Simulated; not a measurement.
Starting geometry of a relaxation of a model of amorphous Si24O47H2, as a machine-learned potential (CHGNet) left it. It is a model cell: composition and starting density were chosen by hand, and all elements were melted together. Formal charges leave 4 electrons over.

```xyz
73
Lattice="10.4600 0.0000 0.0000 0.0000 10.4600 0.0000 0.0000 0.0000 10.4600" Properties=species:S:1:pos:R:3 pbc="T T T"
Si     5.2868     4.6459     4.0658
Si     0.5610     8.4900     8.9296
Si     0.5204     4.7670     1.0765
Si     6.9939     7.8313    10.1442
Si     7.7535     2.6514     4.5421
Si     6.8960     7.2293     4.3546
Si     3.2666     3.5787     1.7496
Si     9.1142     2.2846     1.7259
Si     3.9103     3.1012     6.3808
Si     7.1384    10.1393     5.4291
Si     2.1073     0.8981     5.6397
Si     5.2584     5.4339     9.7722
Si     6.0125     7.0552     7.3959
Si     9.0789     7.2158     2.0332
Si    10.4016     9.8181     1.3411
Si     3.0639     6.8954     8.3955
Si     7.1295     2.9520     9.8401
Si     5.4570     0.2793     2.2008
Si     5.8029     0.3171     9.8340
Si     4.6319     0.3214     7.0822
Si     9.8880     0.2898     6.9559
Si     9.0871     3.2253     7.4578
Si     0.5073     5.5805     8.4104
Si     2.6351     0.4858     2.5686
O      3.7199     5.9296     9.5896
O      2.5051     2.4923     5.8266
O      6.9773     8.8920     4.3472
O      9.8152     8.6509     2.3420
O      8.2743     7.4715     0.6100
O      2.3945     0.4080     4.1496
O      4.6834     0.0191     8.6883
O      5.8364     9.9073     6.4053
O      3.7584     3.8343     7.8416
O      0.6996     5.0069     9.9311
O      4.5389     4.3376     5.5126
O      6.5351     9.3890    10.3446
O     10.1248     5.9810     1.7812
O      5.1871     1.0060     0.7064
O      8.0497     3.6386     8.6745
O      0.1551     9.6029     7.8274
O      6.7840     1.4726     9.2160
O      7.0804     1.1534     4.7137
O      8.5297    10.1048     6.2913
O      7.8178     2.7394     0.8354
O      4.3900     7.4171     7.4871
O      5.8163     3.9468    10.1320
O      4.2836     4.1757     2.8971
O      2.7621     2.0709     2.1684
O      1.9891     4.6388     1.7908
O      0.5122     0.7063     5.8175
O     10.2523     7.0661     8.5774
O      8.8364     2.5078     3.3262
O      6.8202     6.9028     6.0017
O      0.0644     9.1435    10.3283
O      6.6571     3.7600     4.0688
O      4.9608     1.8698     6.6340
O      2.2004     8.1857     8.9490
O     10.2080     4.4315     7.5104
O      1.4322    10.2382     1.7783
O      5.8844     5.4728     8.1048
O      7.0454     7.6974     8.4874
O      8.4043     3.1829     5.9579
O      5.6399     6.2539     3.8696
O      1.9584     5.9108     7.6779
O      9.4759     0.7195     1.3839
O      3.9620    10.0287     2.3242
O      5.9413     6.6517     0.1318
O     10.2903     3.3095     1.2954
O      3.0932     0.0055     6.6159
O      9.5924     1.6900     7.7772
O      8.1383     6.8239     3.3401
H      3.3902     3.3071     8.5728
H      5.2432     4.8836     7.6088
```

These are PBE, scalar-relativistic without spin-orbit coupling (plane waves to 420 eV, PAW) values and carry that method's errors. Sampling: the zone centre alone; Fermi-Dirac width 0.02 eV; no spin polarisation. The cell is held.

Cut-offs for bonds: Si-Si 2.60 Å, Si-O 1.90 Å, Si-H 1.70 Å, O-O 1.58 Å, O-H 1.16 Å, H-H 0.90 Å. Two cations that share two anions don't count as bonded, nor two that share one unless they lie closer than Si-Si 2.38 Å.

Q: What does the relaxation do?

A: The energy falls by 48 meV/atom in 60 steps, and the largest force component goes from 2.71 to 0.010 eV/Å. The calculation finished and met its thresholds. Stress components of up to 4.1 GPa stay. Mean coordination at one set of cut-offs (metal atoms count anions alone where O, N, F or Cl are present): Si 3.88 to 3.92, O 2.02 to 2.00, H 1.00 to 1.00. A later run seeded with moments lost them.

Q: Which 12 atoms move most, and how (Å, apart from the cell's own change and a common shift)?

A: 
```tsv
atom	dx	dy	dz
H72	1.58	-0.41	0.17
O30	-0.39	1.20	-0.26
Si18	-0.63	-1.05	-0.20
O38	-0.65	-0.89	-0.11
O60	0.34	-0.50	-0.91
H73	-0.49	0.88	-0.22
Si12	-0.44	-0.30	0.82
O66	-0.04	0.63	0.65
O61	-0.06	-0.77	0.29
O48	0.30	0.39	-0.54
Si24	0.01	0.63	-0.08
O69	0.08	0.14	-0.60
```
